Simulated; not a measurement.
The reference is SrVO₃ in the cubic perovskite structure (space group Pm-3m, No. 221; ferromagnetic).

```yaml
crystal:
  lattice:
    - [3.84172, 0.00000, 0.00000]
    - [0.00000, 3.84172, 0.00000]
    - [0.00000, 0.00000, 3.84172]
  atoms:
    - { symbol: Sr, position: [0.00000, 0.00000, 0.00000] }
    - { symbol: V, position: [0.50000, 0.50000, 0.50000] }
    - { symbol: O, position: [0.00000, 0.50000, 0.50000] }
    - { symbol: O, position: [0.50000, 0.50000, 0.00000] }
    - { symbol: O, position: [0.50000, 0.00000, 0.50000] }
```

Cartesian axes are those of the cell as printed.

Calculations: r2SCAN/PAW, no spin-orbit coupling, earlier PAW set.

For the base:

| Item | Value |
|---|---|
| Magnetic state | ferromagnetic |
| Shortest interatomic distance | 1.921 Å |
| Pressure | 0.0 GPa |

Modification: the cell is stretched by 5.14 % along z with no lateral relaxation; the atoms relax in the strained cell.

Task: How does this affect the magnetic state, shortest interatomic distance, pressure and energy relative to the base?

Result: The magnetic state is still ferromagnetic; the shortest interatomic distance is still 1.921 Å; the pressure (mean of the normal stresses, compression positive) goes from zero to -8.2 GPa; the energy increases by 25 meV/atom.

The magnetic state is the one reached from the starting moments; real SrVO₃ is a paramagnetic metal without magnetic order, so the ferromagnetism is a result of this calculation, not a property of the material. Without a gap, meshes like the base's 12×12×12 leave anisotropic stresses uncertain by several tenths of a GPa, and small strain energies with them. No phonon test of stability was made. No Hubbard U is applied.
